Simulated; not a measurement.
A run: Co in a hypothetical simple cubic cell (real cobalt is hexagonal close-packed), held non-magnetic; PBE, no spin-orbit coupling. With spin polarisation, simple cubic Co is magnetic and lower in energy.

Input:

Input:
```yaml
crystal:
  lattice:
    - [2.2823257117, 0, 0]
    - [0, 2.2823257117, 0]
    - [0, 0, 2.2823257117]
  atoms:
    - { symbol: Co, position: [0, 0, 0] }
basis: { ecutwfc: 420, ecutrho_ratio: 4, xc_grid: 2, fft_grid_basis: typed }
kpoints: { mp_grid: { grid: [20, 20, 20] } }
hamiltonian:
  xc: pbe
  dispersion: none
  pseudopotentials: { kind: paw }
scf: { occupations: { method: fermi_dirac, width: 0.05 }, convergence: { dr2_threshold: 0.0000000001 } }
output: { forces: true, stress: true }
checkpoint: { write: state.ck, write_every: 1000 }
```

Output (explanatory and most iteration lines left out):

```
Pseudopotential: Co, paw, valence charge 17
Crystal: 1 atoms, lattice volume = 11.889 Å³
Basis set: ecut = 420 eV, 251 PW (Γ), exchange–correlation on 32×32×32 points (8 copies of the dense FFT grid, shifted against one another)
Bands: 13, of which v1, the nominal top of the filled ones, is band 9 counted from 1 (8 counted from 0)
Symmetry: 48 space group operations
Space group: Pm-3m (ITA 221), of the structure as read, at distance tolerance 2.3e-5 Å
k-points: 286 of 8000
Functional: x = pbe(κ = 0.804, μ = 0.2195149727645171), c = pbe(β = 0.06672455060314922)
SCF iter   1: F=—  HF=-5125.108958 eV  |F-HF|=—  |Δ(HF+E_count)|=         —  Δρ=6.59e-3  dr2=3.05e-3  ethr=1.77e-3  ⟨swp⟩=5.5  Hψ=19144  notcnv=0
SCF iter   2: F=—  HF=-5125.108606 eV  |F-HF|=—  |Δ(HF+E_count)|=   3.52e-4  Δρ=3.05e-3  dr2=7.28e-4  ethr=1.80e-5  ⟨swp⟩=1.4  Hψ=6457  notcnv=0
SCF 1 converged in 6 iterations: F = -5125.108447 eV  dr2 = 3.50e-12
SCF converged after 6 iterations
Free energy (F): -5125.108447 eV
Internal energy: -5125.084465 eV  (E = F + TS)
E sigma→0 (E₀):  -5125.096456 eV
Entropy (-TS):   -0.023982 eV (-23.982 meV/atom)
Fermi energy:    16.654820 eV
--- Forces (eV/Å), atoms counted from 1 ---
  atom   1  Co    -0.00000000     0.00000000     0.00000000
--- Stress (GPa, compression-positive) ---
        0.000268       0.000000       0.000000
        0.000000       0.000268       0.000000
        0.000000       0.000000       0.000268
  P = ⅓ Tr σ = 0.0003 GPa (0.003 kbar)
```

Relaxations can't break the symmetry they start with, and stability was not tested.
